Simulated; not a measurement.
Candidates: cubic perovskite BaZrO3, spinel Na2WO4, CaWO4 (I4₁/a, No. 88), spinel Na2MoO4, MgV2O6 (C2/m, No. 12), ZnWO4 (P2/c, No. 13). Level: r²SCAN+rVV10 (plane waves, PAW).

Spin–orbit coupling is left out, also for the solids with elements from indium on (cubic perovskite BaZrO3, spinel Na2WO4, CaWO4, ZnWO4); its size isn't shown.

The solid named is at each level's own relaxed cell; a reference phase can be a single point on another level's cell. The program's density-functional and Hartree–Fock values are scalar-relativistic unless marked +SOC, with PAW data made under PBE.

### Question
Order them by their enthalpy of formation per atom from the elements (static lattice, 0 K) at this level, most negative first.

### Answer
cubic perovskite BaZrO3 (-3.670 eV/atom), CaWO4 (I4₁/a, No. 88) (-2.913 eV/atom), MgV2O6 (C2/m, No. 12) (-2.704 eV/atom), spinel Na2WO4 (-2.357 eV/atom), spinel Na2MoO4 (-2.261 eV/atom), ZnWO4 (P2/c, No. 13) (-2.184 eV/atom)

The program is a code for electronic structure.
